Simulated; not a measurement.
For Ru (Fm-3m, No. 225, 1 atom in the cell; start COD 1534914; another form than the element's usual one), LDA (PAW) gives:

```
Quantity                               Value
------------------------------  ------------
equilibrium lattice constant a       3.746 Å
cohesive energy                 8.66 eV/atom
```

### Question
What does r²SCAN+rVV10 (plane waves, PAW) give for the same quantities?

### Answer

- lattice constant a: 3.777 Å (goes up by 0.8 %)
- cohesive energy: 6.56 eV/atom (drops by 2.10 eV/atom)

Changes are worked out from the printed values.

Unless a cell is named, each level is at its own relaxed cell (LDA 13.15, r²SCAN+rVV10 13.47 Å³/atom).

Caveats: the relaxation could not lower the start's symmetry, so the cell can be a saddle point above a distorted one (LDA, r²SCAN+rVV10). The program's density-functional and Hartree–Fock values are scalar-relativistic unless marked +SOC, with PAW data made under PBE.
